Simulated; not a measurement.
A structure of In2O3-ML on In2O3-ML (In2O3-ML a predicted or substrate-bound sheet, here free) off equilibrium:

```
CELL_PARAMETERS angstrom
      3.40482     0.00000     0.00000
     -1.70241     2.94866     0.00000
      0.00000     0.00000    31.64800
ATOMIC_POSITIONS crystal
  O  0.33333 0.66667 0.28438
  In 0.66667 0.33333 0.31176
  O  0.66667 0.33333 0.37551
  In 0.00000 0.00000 0.41834
  O  0.33333 0.66667 0.45102
  O  0.66667 0.33333 0.54898
  In 0.00000 0.00000 0.57636
  O  0.00000 0.00000 0.64011
  In 0.33333 0.66667 0.68294
  O  0.66667 0.33333 0.71562
```

Method: PBE+D3(BJ) (plane waves to 420 eV, PAW). Scalar-relativistic, without spin–orbit coupling. Its k-point mesh 9×9×1, Fermi–Dirac width 0.01 eV. A dipole correction is on.

Task: What forces act on the atoms (eV/Å, in the order given)?

Result: 
| atom | Fx | Fy | Fz |
|---|---|---|---|
| O1 | 0.000 | 0.000 | 0.923 |
| In2 | 0.000 | 0.000 | -1.065 |
| O3 | 0.000 | 0.000 | 0.587 |
| In4 | 0.000 | 0.000 | 1.501 |
| O5 | 0.000 | 0.000 | -1.837 |
| O6 | 0.000 | 0.000 | 1.112 |
| In7 | 0.000 | 0.000 | -1.397 |
| O8 | 0.000 | 0.000 | 0.645 |
| In9 | 0.000 | 0.000 | 1.458 |
| O10 | 0.000 | 0.000 | -1.928 |
